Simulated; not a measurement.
A periodic model of amorphous In$_{24}$O$_{39}$Ga$_{2}$: The frame is taken from the quench, at a set temperature of 300 K (mean kinetic temperature of the stretch 328 K), run with the CHGNet potential and a short-range wall. O atoms were pushed apart under 1.9 Å during the dynamics, to hinder bonds among them. The volume is set by the preparation, not predicted. It is a model cell: composition and starting density were chosen by hand, and all elements were melted together. The stretch lasted under a few ps.

```
Ga2In24O39
1.0
    9.69325     0.00000     0.00000
    0.00000     9.69325     0.00000
    0.00000     0.00000     9.69325
In O Ga
24 39 2
Direct
  0.17895   0.47185   0.93430
  0.87465   0.93539   0.76653
  0.07217   0.57899   0.24843
  0.90131   0.27904   0.89946
  0.24073   0.09201   0.85694
  0.38501   0.43590   0.22351
  0.56492   0.32752   0.46934
  0.28556   0.77402   0.69272
  0.91891   0.60900   0.56912
  0.70082   0.69913   0.28416
  0.45817   0.03134   0.19593
  0.10891   0.17721   0.19438
  0.49061   0.44415   0.86226
  0.22361   0.46346   0.57220
  0.92537   0.20192   0.52063
  0.58839   0.14036   0.81120
  0.84290   0.63308   0.93399
  0.37202   0.74653   0.35578
  0.15165   0.85575   0.04557
  0.04703   0.89246   0.40106
  0.67132   0.95691   0.52077
  0.69927   0.35928   0.17431
  0.79677   0.00687   0.13365
  0.55503   0.82526   0.95779
  0.29163   0.54715   0.75851
  0.55918   0.45804   0.63683
  0.06457   0.95941   0.87320
  0.66660   0.32790   0.94213
  0.75311   0.23871   0.39405
  0.12167   0.71796   0.56114
  0.08545   0.64623   0.02106
  0.58215   0.51118   0.31556
  0.53976   0.13115   0.58597
  0.71948   0.71888   0.50864
  0.11963   0.25910   0.92682
  0.93056   0.69041   0.36614
  0.49133   0.75115   0.16517
  0.24589   0.00576   0.66113
  0.66670   0.92565   0.30501
  0.27476   0.55217   0.37123
  0.87334   0.21731   0.12488
  0.78129   0.84521   0.98440
  0.84089   0.15487   0.73290
  0.88222   0.72174   0.74282
  0.26508   0.05068   0.09542
  0.61975   0.63432   0.84277
  0.17077   0.40050   0.17596
  0.64427   0.92944   0.74077
  0.40175   0.23091   0.84070
  0.94854   0.46961   0.83060
  0.89425   0.98039   0.53397
  0.81647   0.56154   0.15619
  0.33382   0.30025   0.49055
  0.34569   0.85710   0.89412
  0.99963   0.97957   0.18789
  0.37276   0.51578   0.01774
  0.58294   0.04582   0.01627
  0.38347   0.96799   0.38953
  0.12693   0.11056   0.41126
  0.18267   0.79383   0.26088
  0.00742   0.40686   0.54390
  0.50477   0.24872   0.23234
  0.45461   0.75711   0.56676
  0.59845   0.64906   0.64219
  0.33535   0.10650   0.52014
```

These are PBE, scalar-relativistic without spin-orbit coupling (plane waves to 420 eV, PAW) values and carry that method's errors. Sampling: the zone centre alone; Fermi-Dirac width 0.02 eV; no spin polarisation.

Task: What static pressure (without the ions' kinetic part) does the frame have on this sampling and cutoff?

Result: -1.16 GPa

Task: List the forces that the calculation returns.

Result: 
| atom | Fx | Fy | Fz |
|---|---|---|---|
| In1 | -1.36 | -0.39 | 0.06 |
| In2 | 0.48 | -0.47 | 0.40 |
| In3 | -0.10 | 1.00 | -0.67 |
| In4 | -0.42 | -0.25 | 0.48 |
| In5 | -0.04 | -0.25 | 0.51 |
| In6 | -0.06 | -0.22 | -0.59 |
| In7 | 0.07 | -0.70 | 0.10 |
| In8 | -1.16 | 1.36 | 1.41 |
| In9 | 0.66 | 0.38 | 0.54 |
| In10 | -0.02 | -0.17 | -0.18 |
| In11 | 0.10 | 0.33 | 0.24 |
| In12 | -0.26 | 0.16 | -0.31 |
| In13 | 0.94 | -0.42 | -1.28 |
| In14 | -0.31 | 0.06 | -0.67 |
| In15 | 0.46 | 0.07 | -0.17 |
| In16 | 0.82 | -0.48 | -0.40 |
| In17 | 0.65 | -0.46 | 0.55 |
| In18 | 0.12 | 0.67 | -0.01 |
| In19 | 0.14 | -0.10 | 0.28 |
| In20 | 0.31 | 0.03 | 0.02 |
| In21 | -0.91 | 0.08 | -0.11 |
| In22 | 0.89 | -0.38 | -0.04 |
| In23 | -0.59 | 0.16 | 0.04 |
| In24 | -0.16 | -0.42 | -0.69 |
| O25 | -0.19 | -0.12 | -0.69 |
| O26 | 0.28 | 0.62 | 0.62 |
| O27 | -0.55 | -0.23 | 0.40 |
| O28 | 0.39 | 0.05 | 0.07 |
| O29 | -0.02 | 0.64 | 0.01 |
| O30 | 0.58 | 0.07 | 0.08 |
| O31 | -0.82 | 0.53 | 0.85 |
| O32 | -0.40 | -1.13 | -0.01 |
| O33 | -0.06 | 0.06 | -0.79 |
| O34 | -0.49 | -0.38 | 0.63 |
| O35 | -0.33 | 0.14 | 0.23 |
| O36 | 0.19 | 0.06 | -0.62 |
| O37 | 0.63 | 0.52 | 0.59 |
| O38 | 0.63 | 0.15 | -1.17 |
| O39 | 0.65 | 0.26 | -0.84 |
| O40 | 0.10 | 0.17 | 0.53 |
| O41 | -0.09 | 0.48 | -0.80 |
| O42 | 0.09 | -0.24 | 0.47 |
| O43 | -0.32 | 0.47 | 0.46 |
| O44 | 0.07 | 0.40 | -0.16 |
| O45 | -0.21 | 0.37 | -0.27 |
| O46 | -0.55 | 0.44 | -0.03 |
| O47 | -1.09 | -1.51 | -0.08 |
| O48 | 0.41 | 0.24 | 0.39 |
| O49 | 0.17 | 1.05 | -0.18 |
| O50 | 0.25 | 0.58 | 0.48 |
| O51 | -0.25 | -0.27 | 0.07 |
| O52 | -0.24 | -0.71 | -1.27 |
| O53 | 0.58 | -0.52 | -0.24 |
| O54 | -0.30 | -0.34 | -0.23 |
| O55 | -0.07 | -0.57 | 0.18 |
| O56 | 0.43 | -0.27 | 1.39 |
| O57 | 0.63 | -0.82 | 0.80 |
| O58 | 0.40 | 0.56 | -0.24 |
| O59 | -0.79 | 0.64 | 0.04 |
| O60 | 0.03 | -0.70 | -0.45 |
| O61 | 0.40 | 0.44 | -0.29 |
| O62 | 0.05 | 0.55 | 0.37 |
| O63 | 0.22 | -0.44 | -0.32 |
| Ga64 | -0.05 | -0.29 | 0.19 |
| Ga65 | -0.60 | -0.54 | 0.35 |
(forces in eV/Å)
